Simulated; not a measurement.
The parent structure is Cu in the fcc (Cu type) structure (space group Fm-3m, No. 225).

```yaml
crystal:
  lattice:
    - [0.00000, 1.78189, 1.78189]
    - [1.78189, 0.00000, 1.78189]
    - [1.78189, 1.78189, 0.00000]
  atoms:
    - { symbol: Cu, position: [0.00000, 0.00000, 0.00000] }
```

The other end (x = 1) is Ni in the fcc (Cu type) structure (space group Fm-3m, No. 225; ferromagnetic): 10.38 Å³/atom, gap zero.

Calculations: PBEsol, spin-orbit coupling left out.

For the base:

The band gap comes out as zero and the shortest interatomic distance comes out as 252.0 pm.

The change: a fraction x = 0.5 of the Cu sites is given to Ni, ordered in a cell of 4 atoms (starting symmetry C2/m) and fully relaxed.

Tabulated Pauling electronegativity and covalent radius: Cu 1.90, 1.32 Å; Ni 1.91, 1.24 Å.

Starting cell:

```
CELL_PARAMETERS angstrom
      0.00000    -1.75700    -1.75700
     -1.75700    -1.75700     3.51401
     -3.51401     1.75700    -1.75700
ATOMIC_POSITIONS crystal
  Cu 0.00000 0.00000 0.00000
  Ni 0.50000 0.00000 0.50000
  Cu 0.75000 0.50000 0.25000
  Ni 0.25000 0.50000 0.75000
```

Question: What does the calculation give for the mixing energy after the change?

Answer: The mixing energy comes out as +0.03 eV/atom (to 0.01 eV only: unlike meshes or grids).

Question: Predict the new band gap.

Answer: The band gap is still zero.

Question: How does this affect the shortest interatomic distance?

Answer: The shortest interatomic distance drops by 8.7 pm to 243.3 pm.

Question: What does the calculation give for the deviation of the volume from the linear after the change?

Answer: The deviation of the volume from the linear (Vegard-type) interpolation is -0.6 %.

Other magnetic orders, which the real material may have, were not ruled out. Each cell is one ordered arrangement of few atoms, which overstates ordering effects compared with a random alloy. Whether these cells are dynamically stable was not tested. The mixed cell (x(Ni) = 0.5, 4 atoms, C2/m) ends weakly ferromagnetic, with about 0.16 μB on each Ni, against 0.65 μB in pure Ni. Spin-polarised in the final run: CuNi and Ni; the other runs are not.
